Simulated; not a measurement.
The parent structure is GaN in the wurtzite structure (space group P6_3mc, No. 186; a = 3.183 Å, c = 5.186 Å).

Levels (PAW, earlier PAW set): PBEsol (420 eV, without spin-orbit coupling); r2SCAN (500 eV, no spin-orbit coupling).

Its gap is 1.88 eV with PBEsol and 2.35 eV with r2SCAN.

The change: a hydrostatic pressure of 9 GPa.

With PBEsol the gap becomes 2.16 eV.

If the r2SCAN correction stayed the same, what would the r2SCAN gap be, and what does the r2SCAN run give?

A rigid correction of +0.47 eV gives 2.63 eV. The r2SCAN run gives 2.65 eV, so the two effects roughly add.

Single points use the geometry relaxed with PBEsol. Load acts through the strain it causes; cell and atoms are relaxed under it. No phonon test of stability was made. Tetrahedral semiconductors of this kind turn to denser phases somewhere between about 1 and 50 GPa; those were not computed, so compressed cells here can lie past the real transition.
